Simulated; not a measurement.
Band offsets of InP less GaAs at a (110) junction, both in the zinc blende type on the lattice of Ge, plain interfaces, from a 7/7 superlattice relaxed at PBE. Every level ran on that geometry; hybrids on coarser meshes.

Values marked by level come from PBE (plane waves to 420 eV, PAW); r2SCAN (plane waves to 500 eV, PAW); HSE06 (plane waves to 420 eV, PAW). Geometries and values that name no level are of the first. No spin–orbit coupling; PBE gaps are too small against experiment. Its k-point mesh 8×6×1, Fermi–Dirac width 0.01 eV. HSE06 ran on meshes of its own (5×4×5); its edges and gaps are taken over the mesh and over extra points off it, mostly where PBE has its edges.

```json
[
 {"level": "PBE", "valence offset (eV)": "-0.11", "conduction offset (eV)": "+0.25", "alignment": "type I"},
 {"level": "r2SCAN", "valence offset (eV)": "-0.11", "conduction offset (eV)": "+0.21", "alignment": "type I"},
 {"level": "HSE06 edges, PBE line-up", "valence offset (eV)": "___", "conduction offset (eV)": "___", "alignment": "___"}
]
```

**Question.** Some entries are withheld; supply them.

**Answer.** 
- HSE06 edges, PBE line-up, valence offset (eV): -0.12
- HSE06 edges, PBE line-up, conduction offset (eV): +0.15
- HSE06 edges, PBE line-up, alignment: type I

Against the last row, PBE's valence offset differs by +0.01 eV and its conduction offset by +0.10 eV (PBE less that row).
